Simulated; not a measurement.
A 95-atom cell of N on the O site + O vacancy in polar orthorhombic HfO2, charge 0, off equilibrium (a step of a relaxation). Computed with PBE, PAW (plane waves to 420 eV). 2×2×2 shifted k-points, spin-polarised from a moment of 1 μB. The relaxation began from the geometry relaxed at the charge before, with small random moves.

```
95
Lattice="10.588 0.000 0.000 0.000 10.138 0.000 0.000 0.000 10.202" Properties=species:S:1:pos:R:3 pbc="T T T"
Hf     0.111     1.432     1.338
Hf     2.462     1.343     3.851
Hf     2.789     3.647     1.274
Hf     5.101     3.720     3.845
O      0.739     0.319     3.081
N      1.264     2.606     0.044
O      1.409     2.737     2.625
O      3.341     4.715     3.154
O      3.915     2.292     0.015
O      4.054     2.331     2.566
O      4.578     4.705     0.580
Hf     0.162     1.357     6.410
Hf     2.472     1.451     8.895
Hf     2.832     3.722     6.381
Hf     5.135     3.724     8.965
O      0.751     0.337     8.219
O      1.208     2.716     5.133
O      1.428     2.745     7.632
O      1.927     0.339     5.671
O      3.356     4.708     8.235
O      3.864     2.341     5.121
O      4.078     2.361     7.664
O      4.582     4.737     5.674
Hf     0.183     6.411     1.326
Hf     2.470     6.392     3.899
Hf     2.863     8.684     1.353
Hf     5.119     8.799     3.878
O      0.692     5.424     3.157
O      1.263     7.845     0.075
O      1.447     7.771     2.621
O      1.931     5.410     0.595
O      3.359     9.785     3.122
O      3.887     7.374     0.050
O      4.085     7.411     2.588
O      4.504     9.800     0.590
Hf     0.164     6.421     6.444
Hf     2.472     6.385     8.974
Hf     2.809     8.796     6.442
Hf     5.105     8.798     8.966
O      0.706     5.407     8.272
O      1.198     7.792     5.168
O      1.438     7.771     7.713
O      1.923     5.413     5.705
O      3.348     9.790     8.265
O      3.851     7.425     5.149
O      4.082     7.414     7.701
O      4.574     9.800     5.692
Hf     5.469     1.349     1.301
Hf     7.756     1.358     3.873
Hf     8.092     3.744     1.326
Hf    10.405     3.736     3.888
O      6.002     0.344     3.135
O      6.513     2.731     0.041
O      6.704     2.722     2.586
O      7.220     0.331     0.581
O      8.636     4.740     3.149
O      9.110     2.363     0.066
O      9.345     2.375     2.615
O      9.871     4.727     0.624
Hf     5.472     1.356     6.405
Hf     7.769     1.355     8.965
Hf     8.119     3.741     6.440
Hf    10.460     3.670     9.019
O      6.006     0.346     8.237
O      6.500     2.733     5.138
O      6.726     2.721     7.691
O      7.223     0.341     5.680
O      8.648     4.735     8.245
O      9.146     2.351     5.160
O      9.384     2.339     7.720
O      9.876     4.732     5.701
Hf     5.480     6.401     1.300
Hf     7.763     6.431     3.872
Hf     8.132     8.788     1.318
Hf    10.426     8.791     3.870
O      6.001     5.415     3.128
O      6.511     7.807     0.040
O      6.735     7.800     2.584
O      7.229     5.428     0.575
O      8.667     9.818     3.119
O      9.178     7.425     0.043
O      9.382     7.428     2.593
O      9.943     9.825     0.567
Hf     5.465     6.429     6.419
Hf     7.779     6.431     8.958
Hf     8.117     8.792     6.421
Hf    10.441     8.807     8.974
O      6.006     5.420     8.238
O      6.501     7.798     5.141
O      6.727     7.800     7.689
O      7.228     5.423     5.695
O      8.672     9.806     8.237
O      9.147     7.422     5.145
O      9.377     7.433     7.697
O      9.869     9.806     5.670
```

Which atoms (counted from 1) feel the largest forces, and how much energy is released by the end of this relaxation?


```json
[
 {"atom": "N6", "Fx": "-0.01", "Fy": "-0.28", "Fz": "0.05", "size (eV/Å)": "0.28"},
 {"atom": "Hf3", "Fx": "-0.05", "Fy": "-0.02", "Fz": "-0.11", "size (eV/Å)": "0.13"},
 {"atom": "O7", "Fx": "-0.04", "Fy": "0.05", "Fz": "0.09", "size (eV/Å)": "0.11"},
 {"atom": "Hf13", "Fx": "0.08", "Fy": "-0.06", "Fz": "-0.01", "size (eV/Å)": "0.10"},
 {"atom": "Hf1", "Fx": "-0.04", "Fy": "-0.08", "Fz": "0.04", "size (eV/Å)": "0.10"},
 {"atom": "Hf63", "Fx": "0.05", "Fy": "0.05", "Fz": "0.06", "size (eV/Å)": "0.09"},
 {"atom": "O18", "Fx": "-0.03", "Fy": "0.07", "Fz": "-0.06", "size (eV/Å)": "0.09"},
 {"atom": "Hf87", "Fx": "0.04", "Fy": "0.07", "Fz": "0.02", "size (eV/Å)": "0.08"},
 {"atom": "Hf37", "Fx": "0.00", "Fy": "0.08", "Fz": "0.02", "size (eV/Å)": "0.08"},
 {"atom": "Hf24", "Fx": "0.02", "Fy": "0.07", "Fz": "-0.01", "size (eV/Å)": "0.08"},
 {"atom": "Hf26", "Fx": "-0.01", "Fy": "0.07", "Fz": "-0.03", "size (eV/Å)": "0.08"},
 {"atom": "O31", "Fx": "0.00", "Fy": "0.06", "Fz": "0.05", "size (eV/Å)": "0.07"},
 {"atom": "Hf2", "Fx": "0.03", "Fy": "-0.04", "Fz": "-0.04", "size (eV/Å)": "0.07"},
 {"atom": "O20", "Fx": "0.03", "Fy": "0.02", "Fz": "-0.05", "size (eV/Å)": "0.07"},
 {"atom": "Hf51", "Fx": "0.04", "Fy": "0.02", "Fz": "-0.04", "size (eV/Å)": "0.06"},
 {"atom": "O59", "Fx": "0.01", "Fy": "-0.04", "Fz": "-0.04", "size (eV/Å)": "0.05"},
 {"atom": "Hf38", "Fx": "-0.01", "Fy": "0.05", "Fz": "0.00", "size (eV/Å)": "0.05"},
 {"atom": "O16", "Fx": "-0.03", "Fy": "-0.02", "Fz": "-0.04", "size (eV/Å)": "0.05"},
 {"atom": "Hf48", "Fx": "-0.05", "Fy": "0.00", "Fz": "-0.01", "size (eV/Å)": "0.05"},
 {"atom": "Hf15", "Fx": "-0.03", "Fy": "-0.03", "Fz": "0.03", "size (eV/Å)": "0.05"},
 {"atom": "Hf25", "Fx": "-0.01", "Fy": "-0.01", "Fz": "-0.05", "size (eV/Å)": "0.05"},
 {"atom": "O83", "Fx": "-0.04", "Fy": "-0.01", "Fz": "0.02", "size (eV/Å)": "0.05"},
 {"atom": "O57", "Fx": "0.03", "Fy": "0.03", "Fz": "0.01", "size (eV/Å)": "0.05"},
 {"atom": "Hf74", "Fx": "0.00", "Fy": "0.03", "Fz": "-0.03", "size (eV/Å)": "0.05"},
 {"atom": "Hf72", "Fx": "-0.03", "Fy": "-0.01", "Fz": "-0.03", "size (eV/Å)": "0.04"},
 {"atom": "Hf27", "Fx": "0.00", "Fy": "0.04", "Fz": "0.00", "size (eV/Å)": "0.04"},
 {"atom": "Hf62", "Fx": "-0.03", "Fy": "-0.01", "Fz": "0.03", "size (eV/Å)": "0.04"},
 {"atom": "O52", "Fx": "0.00", "Fy": "-0.02", "Fz": "0.04", "size (eV/Å)": "0.04"},
 {"atom": "Hf36", "Fx": "0.00", "Fy": "0.01", "Fz": "0.04", "size (eV/Å)": "0.04"},
 {"atom": "O30", "Fx": "-0.02", "Fy": "-0.03", "Fz": "0.02", "size (eV/Å)": "0.04"},
 {"atom": "O10", "Fx": "0.02", "Fy": "0.02", "Fz": "0.03", "size (eV/Å)": "0.04"},
 {"atom": "O9", "Fx": "-0.01", "Fy": "0.04", "Fz": "-0.01", "size (eV/Å)": "0.04"},
 {"atom": "Hf12", "Fx": "0.02", "Fy": "-0.03", "Fz": "0.01", "size (eV/Å)": "0.04"},
 {"atom": "O92", "Fx": "-0.03", "Fy": "0.01", "Fz": "-0.02", "size (eV/Å)": "0.04"},
 {"atom": "O44", "Fx": "0.01", "Fy": "-0.03", "Fz": "-0.02", "size (eV/Å)": "0.04"},
 {"atom": "O33", "Fx": "0.02", "Fy": "-0.03", "Fz": "0.01", "size (eV/Å)": "0.04"},
 {"atom": "O94", "Fx": "-0.01", "Fy": "-0.03", "Fz": "-0.01", "size (eV/Å)": "0.03"},
 {"atom": "O5", "Fx": "0.01", "Fy": "-0.02", "Fz": "0.03", "size (eV/Å)": "0.03"},
 {"atom": "Hf85", "Fx": "0.03", "Fy": "0.01", "Fz": "0.00", "size (eV/Å)": "0.03"},
 {"atom": "Hf50", "Fx": "0.00", "Fy": "-0.02", "Fz": "-0.02", "size (eV/Å)": "0.03"},
 {"atom": "O32", "Fx": "0.02", "Fy": "0.00", "Fz": "0.02", "size (eV/Å)": "0.03"},
 {"atom": "Hf39", "Fx": "-0.02", "Fy": "0.02", "Fz": "0.01", "size (eV/Å)": "0.03"},
 {"atom": "O40", "Fx": "0.00", "Fy": "0.01", "Fz": "-0.03", "size (eV/Å)": "0.03"},
 {"atom": "Hf86", "Fx": "0.01", "Fy": "0.02", "Fz": "0.02", "size (eV/Å)": "0.03"},
 {"atom": "Hf49", "Fx": "-0.03", "Fy": "-0.01", "Fz": "-0.01", "size (eV/Å)": "0.03"},
 {"atom": "Hf4", "Fx": "0.02", "Fy": "-0.02", "Fz": "-0.01", "size (eV/Å)": "0.03"},
 {"atom": "Hf75", "Fx": "0.00", "Fy": "0.01", "Fz": "-0.03", "size (eV/Å)": "0.03"},
 {"atom": "Hf61", "Fx": "-0.01", "Fy": "-0.02", "Fz": "-0.01", "size (eV/Å)": "0.03"},
 {"atom": "Hf60", "Fx": "0.00", "Fy": "-0.03", "Fz": "0.01", "size (eV/Å)": "0.03"},
 {"atom": "O77", "Fx": "0.01", "Fy": "-0.01", "Fz": "0.02", "size (eV/Å)": "0.03"},
 {"atom": "O70", "Fx": "0.00", "Fy": "-0.01", "Fz": "-0.02", "size (eV/Å)": "0.03"},
 {"atom": "O28", "Fx": "0.01", "Fy": "-0.02", "Fz": "0.02", "size (eV/Å)": "0.02"},
 {"atom": "O71", "Fx": "0.00", "Fy": "-0.01", "Fz": "-0.02", "size (eV/Å)": "0.02"},
 {"atom": "O34", "Fx": "-0.02", "Fy": "0.01", "Fz": "0.00", "size (eV/Å)": "0.02"},
 {"atom": "O90", "Fx": "0.01", "Fy": "-0.01", "Fz": "-0.02", "size (eV/Å)": "0.02"},
 {"atom": "O66", "Fx": "0.01", "Fy": "0.01", "Fz": "-0.02", "size (eV/Å)": "0.02"},
 {"atom": "O35", "Fx": "-0.02", "Fy": "0.00", "Fz": "0.01", "size (eV/Å)": "0.02"},
 {"atom": "O93", "Fx": "0.00", "Fy": "-0.01", "Fz": "0.01", "size (eV/Å)": "0.02"},
 {"atom": "O56", "Fx": "0.00", "Fy": "0.00", "Fz": "0.02", "size (eV/Å)": "0.02"},
 {"atom": "O79", "Fx": "0.00", "Fy": "-0.01", "Fz": "0.02", "size (eV/Å)": "0.02"},
 {"atom": "Hf84", "Fx": "0.00", "Fy": "-0.02", "Fz": "0.00", "size (eV/Å)": "0.02"},
 {"atom": "O76", "Fx": "0.01", "Fy": "0.01", "Fz": "0.00", "size (eV/Å)": "0.02"},
 {"atom": "O78", "Fx": "0.00", "Fy": "-0.01", "Fz": "0.02", "size (eV/Å)": "0.02"},
 {"atom": "O53", "Fx": "0.01", "Fy": "0.01", "Fz": "0.00", "size (eV/Å)": "0.02"},
 {"atom": "O21", "Fx": "-0.01", "Fy": "0.01", "Fz": "0.00", "size (eV/Å)": "0.02"},
 {"atom": "O54", "Fx": "0.01", "Fy": "0.01", "Fz": "0.01", "size (eV/Å)": "0.02"},
 {"atom": "O58", "Fx": "0.01", "Fy": "0.01", "Fz": "-0.01", "size (eV/Å)": "0.02"},
 {"atom": "O80", "Fx": "0.00", "Fy": "0.01", "Fz": "0.01", "size (eV/Å)": "0.02"},
 {"atom": "O23", "Fx": "-0.01", "Fy": "0.01", "Fz": "0.01", "size (eV/Å)": "0.02"},
 {"atom": "O47", "Fx": "0.02", "Fy": "0.00", "Fz": "0.00", "size (eV/Å)": "0.02"},
 {"atom": "O67", "Fx": "0.00", "Fy": "0.01", "Fz": "0.01", "size (eV/Å)": "0.02"},
 {"atom": "O95", "Fx": "0.00", "Fy": "0.01", "Fz": "0.01", "size (eV/Å)": "0.02"},
 {"atom": "O43", "Fx": "0.01", "Fy": "0.00", "Fz": "-0.01", "size (eV/Å)": "0.02"},
 {"atom": "O19", "Fx": "0.00", "Fy": "-0.01", "Fz": "0.01", "size (eV/Å)": "0.01"},
 {"atom": "O46", "Fx": "0.00", "Fy": "-0.01", "Fz": "-0.01", "size (eV/Å)": "0.01"},
 {"atom": "O64", "Fx": "0.00", "Fy": "0.01", "Fz": "-0.01", "size (eV/Å)": "0.01"},
 {"atom": "O45", "Fx": "0.00", "Fy": "-0.01", "Fz": "-0.01", "size (eV/Å)": "0.01"},
 {"atom": "O88", "Fx": "0.00", "Fy": "0.01", "Fz": "-0.01", "size (eV/Å)": "0.01"},
 {"atom": "O65", "Fx": "0.00", "Fy": "-0.01", "Fz": "0.00", "size (eV/Å)": "0.01"},
 {"atom": "O55", "Fx": "0.01", "Fy": "-0.01", "Fz": "0.00", "size (eV/Å)": "0.01"},
 {"atom": "O82", "Fx": "0.00", "Fy": "0.00", "Fz": "0.01", "size (eV/Å)": "0.01"},
 {"atom": "O11", "Fx": "-0.01", "Fy": "-0.01", "Fz": "0.00", "size (eV/Å)": "0.01"},
 {"atom": "O81", "Fx": "0.00", "Fy": "0.00", "Fz": "0.01", "size (eV/Å)": "0.01"},
 {"atom": "O22", "Fx": "0.00", "Fy": "0.01", "Fz": "0.00", "size (eV/Å)": "0.01"},
 {"atom": "O42", "Fx": "-0.01", "Fy": "0.01", "Fz": "0.00", "size (eV/Å)": "0.01"},
 {"atom": "O68", "Fx": "-0.01", "Fy": "0.00", "Fz": "-0.01", "size (eV/Å)": "0.01"},
 {"atom": "Hf14", "Fx": "0.00", "Fy": "0.01", "Fz": "0.01", "size (eV/Å)": "0.01"},
 {"atom": "O41", "Fx": "0.01", "Fy": "0.00", "Fz": "0.00", "size (eV/Å)": "0.01"},
 {"atom": "O17", "Fx": "0.00", "Fy": "0.01", "Fz": "0.00", "size (eV/Å)": "0.01"},
 {"atom": "O29", "Fx": "0.00", "Fy": "0.00", "Fz": "0.01", "size (eV/Å)": "0.01"},
 {"atom": "O8", "Fx": "0.00", "Fy": "0.00", "Fz": "0.01", "size (eV/Å)": "0.01"},
 {"atom": "O91", "Fx": "0.00", "Fy": "0.00", "Fz": "-0.01", "size (eV/Å)": "0.01"},
 {"atom": "O69", "Fx": "0.01", "Fy": "0.00", "Fz": "0.00", "size (eV/Å)": "0.01"},
 {"atom": "Hf73", "Fx": "-0.01", "Fy": "0.00", "Fz": "0.00", "size (eV/Å)": "0.01"},
 {"atom": "O89", "Fx": "0.00", "Fy": "0.00", "Fz": "0.00", "size (eV/Å)": "0.01"}
]
```
Relaxation lowers the energy by 0.015 eV.
